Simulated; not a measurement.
Adsorption energy and surface dipole of F on the (100) surface of silicon (p(2x2) alternately buckled dimers; a constructed slab, bottom: monofluoride dimers), one in a cell of 60 Å², started at the site 'hollow Si-Si-Si-Si over Si at depth 3.0 Å', worked from the runs' numbers; total energies count from the potentials' own zero.

Computed with PBE (plane waves to 420 eV, PAW).

Model: 37-atom slab, 11.1 Å thick at the start with caps and adatoms under the adsorbate (thin: gaps and levels are the slab's own), 3x3x1 mesh, Fermi-Dirac 0.01 eV, dipole correction, 16 atoms held, the rest relaxed; symmetry of the start imposed; spin-polarised, ending with about 0.3 μB a cell, a value that depends on the mesh; orders that need a larger cell were not tried, no spin-orbit, no U, no dispersion correction. The slab shows no gap over 0.04 eV on its mesh. At the end it is bonded to Si. In PBE it is, or lies within 0.03 eV of, the lowest of the starts that converged.

| quantity | value |
|---|---|
| slab with the adsorbate | -24386.698 eV |
| clean slab, same cell and mesh | -23576.741 eV |
| reference, ½ F2(g) | -805.593 eV |
| area of the cell | 59.84 Å² |
| change of the step from the bottom to the top vacuum level | 0.293 eV |

**Question.** What is the adsorption energy against this reference?

**Answer.** E(slab + adsorbate) − E(slab) − E(reference) = -4.36 eV, so in this state the adsorbate is more stable than in the reference, at a coverage of 1.67 a nm².

**Question.** What dipole does adsorption add to the slab along the outward normal (Helmholtz relation, ε₀ = 0.005526 e/(V·Å))?

**Answer.** p = −ε₀·A·ΔV = -0.097 e·Å = -0.47 D; its negative end points to the vacuum, which raises the vacuum level.
